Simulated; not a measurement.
Zr on the 1x1 (111) surface of rock-salt TiN (cut with top plane Ti), one in a 2x1 cell, energies for each (15.6 Å²). Energies are against an atom of hcp Zr, without zero-point or thermal terms; each row is named by its start. No converged result for: 1 more start.

Host crystal: rock-salt TiN, a metal or without a clear band gap (PBE).

The numbers are results of PBE (plane waves to 420 eV, PAW), not measurements.

Set-up: 15 atoms, 7.2 Å thick at the start under the adsorbate (thin: gaps and levels are the slab's own); mesh 5x10x1; 0.1 eV smearing; dipole correction on; 6 atoms held, the rest relaxed; each run with such symmetry as its start has; spin-polarised, no spin-orbit, no U, no dispersion correction.

A negative adsorption energy means that the adsorbate is more stable on the surface than in its reference. All three starts end in the same place, close to a Ti-Ti bridge: of the four Ti counted as bonded, two are at the nearest distance and the others 3.3 Å or more away. Heights count from the host atoms within 0.3 Å of the top one. The moment is the whole cell's and sits mainly on the held Ti atoms of the slab's bare bottom face; Zr carries almost none.

```
starting site                           E_ads (eV)  height (Å)  nearest host atom (Å)  bonded to  Δ work function (eV)  lateral drift (Å)  moment (μB)
--------------------------------------  ----------  ----------  ---------------------  ---------  --------------------  -----------------  -----------
over N at depth 1.1 Å                         0.35        2.26                Ti 2.76       4 Ti                 -1.51                1.0          0.9
hollow Ti-Ti-Ti over Ti at depth 2.3 Å        0.35        2.26                Ti 2.77       4 Ti                 -1.51                0.7          0.9
bridge Ti-Ti (span 3.0 Å)                     0.35        2.26                Ti 2.77       4 Ti                 -1.51                0.2          0.9
```
